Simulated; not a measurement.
Response to strain in WSe2

The reference is WSe2 in the 2H-MoS2 type structure (space group P6_3/mmc, No. 194; a = 3.300 Å, c = 13.147 Å; layered, stacked along the Cartesian z axis). Axes: x lies along a and z along c of the hexagonal cell.

Strains are applied to the cell and any free atomic positions relax; under biaxial strain the out-of-plane vector relaxes too; under stress the whole cell relaxes.

Calculations: r2SCAN+rVV10/PAW, scalar-relativistic without spin-orbit coupling, earlier PAW set.

| change | band gap | width of the top valence band | smallest direct gap |
|---|---|---|---|
| base | 1.12 eV | 1.58 eV | 1.61 eV |
| biaxial strain −4.25 %, plane normal [001], relaxed out of plane | 1.09 eV | 1.25 eV | 1.85 eV |
| biaxial strain −1.83 %, plane normal [001], relaxed out of plane | 1.19 eV | 1.37 eV | 1.87 eV |
| biaxial strain −1.55 %, plane normal [001], relaxed out of plane | 1.18 eV | 1.44 eV | 1.83 eV |
| biaxial strain −0.64 %, plane normal [001], relaxed out of plane | 1.14 eV | 1.53 eV | 1.70 eV |
| isotropic strain +1.22 % | 1.16 eV | 1.56 eV | 1.48 eV |
| isotropic strain +1.90 % | 1.07 eV | 1.55 eV | 1.41 eV |
| uniaxial strain ε_zz = −1.06 % | 1.07 eV | 1.62 eV | 1.60 eV |
| uniaxial stress, 0.5 GPa tension along z | 1.18 eV | 1.54 eV | 1.63 eV |

Spin-orbit coupling, missing from the scalar runs, can matter with W. Beyond what the load breaks, stability against distortions was not tested.
